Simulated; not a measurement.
Consider a 16-atom cell of (W,Ta) started in the body-centred cubic structure, site fractions W 0.500, Ta 0.500, short-range order +0.12 among the nearest mixed sites of the first mixed sublattice (0 is random, a negative value favours unlike neighbours), space group P-1 at the end. Its start:

```xyz
16
Lattice="1.6173 -4.8607 -4.8669 4.8675 1.6234 4.8691 -4.8694 -4.8687 1.6244" Properties=species:S:1:pos:R:3 pbc="T T T"
Ta    -1.6688    -8.0681    -1.5705
Ta    -0.0191    -6.4448    -3.2209
W     -3.2532    -6.5028    -0.0020
W     -1.6148    -4.8664    -1.6178
W     -0.0012    -6.4706     0.0068
W      1.5969    -4.8438    -1.5919
Ta    -1.5856    -4.9054     1.5753
W      0.0181    -3.2609    -0.0277
W      1.6131    -4.8549     1.6146
W      3.2298    -3.2383    -0.0017
Ta    -0.0264     0.0266     0.0015
Ta     0.0242    -3.2706     3.2459
Ta     1.6341    -1.6600     1.6014
W      4.8694    -1.6265     1.6349
Ta     1.6057    -1.6023     4.8614
Ta     3.2596    -0.0184     3.2551
```

The numbers are results of PBE (plane waves to 420 eV, PAW), not measurements. Scalar-relativistic, without spin–orbit coupling; the runs are not spin-polarised; with elements this heavy it can move edges by tenths of an eV. Its k-point mesh 5×6×5, Fermi–Dirac width 0.05 eV.

Problem. Predict the alloy's volume and bond lengths.

Solution. 
| Quantity | Result |
|---|---|
| volume per atom | 17.04 Å³ |
| Ta–W bonds (within 1.22 times the sum of covalent radii) | 3.022 Å on average, from 2.746 to 3.285 (56) |
| Ta–Ta bonds (within 1.22 times the sum of covalent radii) | 2.981 Å on average, from 2.799 to 3.288 (28) |
| W–W bonds (within 1.22 times the sum of covalent radii) | 2.950 Å on average, from 2.725 to 3.263 (28) |
| structure type | still body-centred cubic, slightly distorted; the bonds above count its first and second neighbour shells together, so the averages also depend on how many pairs of each kind lie in each shell and don't rank the bond lengths |
